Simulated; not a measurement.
Take MnCoSi (space group Pnma, No. 62; a = 5.611 Å, b = 3.600 Å, c = 6.778 Å; ferromagnetic) as the base. Axes: x, y, z lie along a, b, c of the conventional cell.

Level of theory: PBEsol (PAW, spin-orbit coupling left out).

Before the change:

| Property | Result |
|---|---|
| Largest site moment | 2.64 μB |
| Pressure | 0.0 GPa |
| Magnetic state | ferromagnetic |

It is then changed as follows: strain tensor (xx, yy, zz, yz, xz, xy) = (+0.41, +0.51, −1.12, +1.20, −0.52, +1.45) %, atoms relaxed at fixed cell.

Q: What happens to the largest site moment?

A: The largest site moment is still 2.64 μB.

Q: Predict the new pressure.

A: The pressure (mean of the normal stresses, compression positive) goes from zero to 0.8 GPa.

Q: How does this affect the energy relative to the base?

A: The energy increases by 7.3 meV/atom.

Q: What happens to the magnetic state?

A: The magnetic state stays ferromagnetic.

The magnetic state is the one reached from the starting moments; the real material's order can differ, and small cells can't hold many antiferromagnetic ones. Without a gap, meshes like the base's 7×10×6 leave anisotropic stresses uncertain by several tenths of a GPa, and small strain energies with them. No phonon test of stability was made.
